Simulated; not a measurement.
Worked example: self-consistent single point of TiO2 (P1, 6 atoms in the cell) in the unnamed code

Level of theory: HSE06, PAW files made with PBE (plane waves; the unnamed code).

Input as run:

Unnamed-code input:
```yaml
crystal:
  lattice:
    - [4.599840, 0.000000, 0.000000]
    - [0.000000, 4.599840, 0.000000]
    - [0.000000, 0.000000, 2.959210]
  atoms:
    - { symbol: Ti, position: [0.495044, 0.502179, -0.002625] }
    - { symbol: Ti, position: [0.005682, 0.002128, 0.492897] }
    - { symbol: O, position: [0.691677, 0.697862, 0.502805] }
    - { symbol: O, position: [0.297999, 0.302815, 0.506626] }
    - { symbol: O, position: [0.811418, 0.194234, 0.007213] }
    - { symbol: O, position: [0.198180, 0.800781, -0.006915] }
basis:
  ecutwfc: 30.9 Ry
kpoints:
  mp_grid: { grid: [3, 3, 5] }
hamiltonian:
  xc: hse06
  pseudopotentials: { paw: { folder: ./paw }, kind: paw }
scf:
  occupations: { method: fixed }
output:
  forces: true
  eigenvalues: true
  stress: true
```

The program printed (abridged):

```
WARN output.stress: scf.convergence.dr2_threshold = 1e-7 eV (the SCF's general default) is looser than the 6e-10 eV advised for a printed stress (1e-10 eV for …
WARN output.stress: scf.exx.energy_threshold = 1e-6 eV is looser than the 6e-8 eV advised for a stress under a hybrid functional (1e-8 eV for each atom of the …
WARN dft: RAYON_NUM_THREADS=1 ignored (pool sized by the plan → 1); use --threads N
Pseudopotentials: kind: paw
Pseudopotential: Ti, paw, valence charge 12
Pseudopotential: O, paw, valence charge 6
davidson cushion auto → on  (no smearing: the cushion is to keep the highest requested band from converging to the state above it …
Crystal: 6 atoms, lattice volume = 62.613 Å³
Basis set: ecut = 420.4159175005146 eV, 1217 PW (Γ), exchange–correlation on 64×64×40 points (8 copies of the dense FFT grid, shifted against one another)
Bands: 30, of which v1, the nominal top of the filled ones, is band 24 counted from 1 (23 counted from 0)
Symmetry: 1 space group operations
Space group: P1 (ITA 1), of the structure as read, at distance tolerance 4.0e-5 Å
k-points: 23 of 45 (time reversal used)
PAW frozen core: Ti, regenerated for the run's functional, and the local potential with it
PAW frozen core: O, regenerated for the run's functional, and the local potential with it
Initial density: superposition of atomic densities (chi_scale 0.1, normalization cell, long waves kept (reshape's long-wave potential 0.00 eV rms))
Initial wavefunctions: pseudopotential atomic-orbital guess
Eigensolver: davidson
Functional: x = pbe(κ = 0.804, μ = 0.2195149727645171), c = pbe(β = 0.06672455060314922), warm-up for x = pbe(κ = 0.804, μ = 0.2195149727645171) + 0.25 (exact − pbe) at short range (hse, ω = 0.20786987370883472 Å⁻¹), c = pbe(β = [...]
   [... inner SCF lines left out ...]
SCF 1 stopped early in 8 iterations: F = -7277.271190 eV  dr2 = 1.03e-4
Functional: x = pbe(κ = 0.804, μ = 0.2195149727645171) + 0.25 (exact − pbe) at short range (hse, ω = 0.20786987370883472 Å⁻¹), c = pbe(β = 0.06672455060314922); HSE06 as pw.x's `hse` composes it (authors' and Libxc's form: `xc: wpbeh`)
Exchange kernel: α = 0.2500, screened, ω = 0.2079 Å⁻¹, Wigner–Seitz truncation, v(0) = 1018.2483 eV·Å³, q-mesh 3×3×5, nearest image of the exchange supercell L = 13.80 Å, pair-density grid 24×24×15, without the augmentation charges, whose exchange [...]
SCF 2 stopped early in 10 iterations: F = -7275.785953 eV  dr2 = 1.15e-5
hybrid outer 1: dexx = +5.425e-2 eV, tail = 1.56e-4 eV
Exchange kernel: α = 0.2500, screened, ω = 0.2079 Å⁻¹, Wigner–Seitz truncation, v(0) = 1018.2483 eV·Å³, q-mesh 3×3×5, nearest image of the exchange supercell L = 13.80 Å, pair-density grid 24×24×15, without the augmentation charges, whose exchange [...]
SCF 3 converged in 7 iterations: F = -7275.784807 eV  dr2 = 9.13e-10
hybrid outer 2: dexx = +4.244e-6 eV, tail = 6.00e-8 eV, Δε = 4.90e-3 eV (about 1.03e-4 eV left of the loop's levels), ΔF = 1.27e-2 eV/Å (tail 1.23e-3)
Exchange kernel: α = 0.2500, screened, ω = 0.2079 Å⁻¹, Wigner–Seitz truncation, v(0) = 1018.2483 eV·Å³, q-mesh 3×3×5, nearest image of the exchange supercell L = 13.80 Å, pair-density grid 24×24×15, without the augmentation charges, whose exchange [...]
SCF 4 converged in 2 iterations: F = -7275.784807 eV  dr2 = 1.48e-9
hybrid outer 3: dexx = +3.352e-9 eV, tail = 3.33e-9 eV, Δε = 2.25e-4 eV (about 5.81e-5 eV left of the loop's levels), ΔF = 1.43e-4 eV/Å (tail 3.49e-4)
hybrid SCF converged: 3 outer / 19 inner (+8 warm-up), last move |dexx| = 3.35e-9 eV, tail = 3.33e-9 eV
Stability not checked (fock_operator)
Free energy (F): -7275.784807 eV
Frozen-core exchange: fock
Harris-Foulkes:  -7275.784807 eV  (|F-HF|=6.81e-10)
Internal energy: -7275.784807 eV  (E = F + TS)
E sigma→0 (E₀):  -7275.784807 eV
Fermi energy:    8.083320 eV
--- Per-component energies (eV) ---
  E_band       = -511.678046
  E_kinetic    = 1234.202774
  E_local      = -3176.609405  (includes V_loc(G=0)·N_el)
  E_nonlocal   = 311.928127
  E_hartree    = 1195.058040
  E_xc         = -418.434042
  E_vxc        = -525.111074  (∫ρ·V_xc dr)
  E_exx        = -156.988189  (= α·E_x^exact, valence–valence)
  E_paw        = -2672.530828  (= ΣΔE_a)
  E_vpaw       = -432.231054  (= ΣTr[D̂ρ^β])
  E_aug_tail   = 0.002910  (compensation charges beyond the density's cutoff)
  E_ewald      = -3591.963679
  E_core_change = -0.450515  (= ΣΔE_core)
  E_smearing   = -0.000000  (= −TS)
  E_closure    = -0.000001  (closes the sum)
  Σ components = -7275.784807   (vs F -7275.784807, Δ=-9.09e-13)
--- Forces (eV/Å), atoms counted from 1 ---
  atom   1  Ti     0.51983213     0.18777308    -0.02344631
  atom   2  Ti    -0.54162259     0.03157661    -0.00811094
  atom   3  O     -0.23880118    -0.47479676     0.01947264
  atom   4  O      0.57712604     0.23681464    -0.11477868
  atom   5  O     -0.19549994    -0.04029777    -0.18057401
  atom   6  O     -0.12103462     0.05892286     0.30743055
  max |Σ_I F_I| component: 7.33e-6 eV/Å
--- Stress (GPa, compression-positive) ---
       -2.869977       0.041513       0.589429
        0.041513      -3.104958      -0.318860
        0.589429      -0.318860      -4.171485
  P = ⅓ Tr σ = -3.3821 GPa (-33.821 kbar)
  The stress holds the Pulay correction. Without it, at fixed plane waves, as pw.x and ABINIT print it: P = -3.6968 GPa
--- Band table (eV; the first three rows and the last of 23) ---
  k-point 0: bands = ["-53.1917", "-53.0945", "-27.8463", "-27.8269", "-27.6535", "-27.6355", "-27.6283", "-27.5286", "-11.8791", "-10.6470", "-9.8472", "-9.8218", "1.7792", "2.2516", "2.7335", "3.8704", "3.9141", "5.2247", "5.2782", "5.8626", [...]
  k-point 1: bands = ["-53.1771", "-53.0802", "-27.8024", "-27.7939", "-27.7896", "-27.7040", "-27.6372", "-27.6301", "-11.4656", "-10.4392", "-10.0265", "-10.0087", "2.3549", "2.6694", "3.2360", "3.5869", "3.6124", "4.7997", "5.8822", "5.9045", [...]
  k-point 2: bands = ["-53.1533", "-53.0570", "-28.0529", "-27.9757", "-27.7309", "-27.7149", "-27.6340", "-27.6134", "-10.6577", "-10.3909", "-10.3087", "-10.1433", "3.1362", "3.1798", "3.7897", "3.8418", "3.9324", "4.3886", "4.6339", "5.4070", [...]
  k-point 22: bands = ["-53.1765", "-53.0807", "-27.8105", "-27.7927", "-27.7790", "-27.7073", "-27.6494", "-27.6243", "-11.0085", "-10.6539", "-10.2369", "-10.1084", "2.4751", "3.0318", "3.1245", "3.3402", "4.8038", "4.9287", "5.3974", "5.7193", [...]
```

The run converged, with 27 iterations in all over 4 SCF loops.

The starting cell comes from a database of computed structures (which also holds hypothetical and non-ambient phases and stackings), without a prior relaxation at this level. Its atoms were displaced at random from the sites of space group no. 136. With a pressure of about -3 GPa the cell is away from its equilibrium volume at this level. The unnamed code's pressure includes its estimate of the finite-basis (Pulay) stress.

Cost on one core of a shared machine: roughly 80 s.
